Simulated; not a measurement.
# Si: element substitutions

Take Si in the diamond structure (space group Fd-3m, No. 227) as the base.

```
CELL_PARAMETERS angstrom
      0.00000     2.73515     2.73515
      2.73515     0.00000     2.73515
      2.73515     2.73515     0.00000
ATOMIC_POSITIONS crystal
  Si 0.50000 0.50000 0.50000
  Si 0.75000 0.75000 0.75000
```

Each row replaces one element on all its sites; cell and atoms are relaxed.

All numbers come from Kohn–Sham DFT with the PBE functional, run with PAW and 420 eV plane waves, spin-orbit coupling left out.

Candidates:
(a) Si → Al
(b) Si → Ir
(c) Si → P

Base values:

| Quantity | Value |
|---|---|
| Volume per atom | 20.46 Å³ |

### Question
Order them by volume per atom, highest first.

### Answer
(a) Si → Al (27.65 Å³), (b) Si → Ir (21.57 Å³), (c) Si → P (20.66 Å³)

Whether these cells are dynamically stable was not tested. As relaxed here, Al, Ir and P are hypothetical phases, not in the database extracts checked. All final runs are without spin polarisation.
